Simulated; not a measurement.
## Effect of P = 5 GPa on LaCoO3

The parent structure is LaCoO3 (10 atoms a cell; orthorhombic Imma, not the rhombohedral R-3c phase of the real material; ferromagnetic).

The change: a hydrostatic pressure of 5 GPa.

All numbers come from PBEsol (plane waves to 420 eV, PAW, no spin-orbit coupling). Settings: 8×8×8 k-points, 0.05 eV Fermi–Dirac smearing.

* **Volume per atom**: 10.62 Å³ (base 10.89 Å³)
* **Density**: 7.69 g/cm³ (base 7.50 g/cm³)
* **Shortest interatomic distance**: 1.893 Å (base 1.915 Å)
* **Enthalpy H = E + PV relative to the base's energy**: +0.34 eV/atom
* **Band gap**: zero (base zero)
* **Magnetic state**: ferromagnetic (base ferromagnetic)
* **Largest site moment**: 0.9 μB (base 1.0 μB)

Cost of the whole job for the changed cell (relaxation, final SCF and bands): very roughly 12 core-minutes.

The k-mesh was thinned below the usual density for a cell of low symmetry. Each relaxation kept the symmetry of its starting cell; stability was not tested. No Hubbard U is applied, and the spin state is the run's own (LaCoO3 ferromagnetic); the real material is a non-magnetic insulator with low-spin Co³⁺ at low temperature, so the metallic ferromagnet here is not its ground state.

The program is a first-principles code.
